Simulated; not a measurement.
Subject: the energy of one form of FeO over another. The value is E(A) − E(B), in meV per atom.

A: FeO (rock salt, Fm-3m), 2 atoms in the cell; metallic (partly filled levels) with PBE; spin state with PBE: net moment 4.0 μB a cell, k-point mesh 14×14×14 on the run's own vectors.
```yaml
crystal:
  lattice:
    - [0.00000, 2.15492, 2.15492]
    - [2.15492, 0.00000, 2.15492]
    - [2.15492, 2.15492, 0.00000]
  atoms:
    - { symbol: Fe, position: [0.00000, 0.00000, 0.00000] }
    - { symbol: O, position: [0.50000, 0.50000, 0.50000] }
```

B: FeO (R-3m), 4 atoms in the cell; metallic (partly filled levels) with PBE; spin state with PBE: moments up on 1 and down on 1 atoms, net moment 0.0 μB a cell, k-point mesh 14×14×14 on the run's own vectors.
```yaml
crystal:
  lattice:
    - [-1.43264, 2.48141, 0.00000]
    - [-2.86528, 0.00000, 0.00000]
    - [-1.43264, 0.82714, 5.46319]
  atoms:
    - { symbol: Fe, position: [0.00000, 0.00000, 0.00000] }
    - { symbol: Fe, position: [0.50000, 0.50000, 0.50000] }
    - { symbol: O, position: [0.75000, 0.75000, 0.75000] }
    - { symbol: O, position: [0.25000, 0.25000, 0.25000] }
```
Directions of the spins with PBE, in the order of the atoms (0 for none): + - 0 0.

All numbers come from an electronic-structure code, plane waves with PAW, its PAW set soft_1, cutoff 420 eV. The structures are at rest with PBE. Neutral cells; Fermi-Dirac smearing of at most 0.05 eV in the solids, energies taken to zero width. A dispersion term (D3(BJ), or D4 for r2SCAN) was computed beside these levels and is taken off wherever the name lacks it. Space groups of crystals are read within 0.01 Å. No zero-point or thermal terms. The d electrons get no Hubbard U. Spin states are those reached from the starting moments, not proven ground states. Where moments are parallel, another order may lie lower. The spin orders are those of the cells' starts and needn't be alike or lowest, so part of the difference is magnetic.

Question: What is the computed value (PBE)?

Answer: 22 meV/atom for A less B, so FeO (R-3m) (B) lies lower.
